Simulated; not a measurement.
Consider a (111) superlattice of 6 double layers of MgTe and 6 of CdTe (both in the zinc blende type), in-plane lattice that of InSb; the cell holds Mg6Te12Cd6 (MgTe held in this type, which need not be the stable form). Offsets are the edge of CdTe less that of MgTe.

Values marked by level come from PBE (plane waves to 420 eV, PAW); HSE06 (plane waves to 420 eV, PAW). Geometries and values that name no level are of the first. Scalar-relativistic, without spin–orbit coupling; with elements this heavy it can move edges by tenths of an eV. Its k-point mesh 6×6×1, Fermi–Dirac width 0.01 eV. HSE06 ran on meshes of its own (6×6×2); its edges and gaps are taken over the mesh and over extra points off it, mostly where PBE has its edges.

**Question.** Predict its period, gap and band alignment.

**Answer.** period: 45.06 Å
in-plane lattice vector: 4.692 Å
strain of bulk MgTe held on this lattice, in plane and along the normal: +1.94 %, then -1.53 %
PBE gap of the superlattice over the mesh and listed points off it: 0.89 eV
valence offset, CdTe less MgTe (PBE): +0.47 eV
conduction offset, CdTe less MgTe (PBE): -1.06 eV
alignment (PBE): type I (straddling)
valence offset, CdTe less MgTe (HSE06 edges on the PBE line-up): +0.52 eV
conduction offset, CdTe less MgTe (HSE06 edges on the PBE line-up): -1.01 eV
alignment (HSE06 edges on the PBE line-up): type I (straddling)
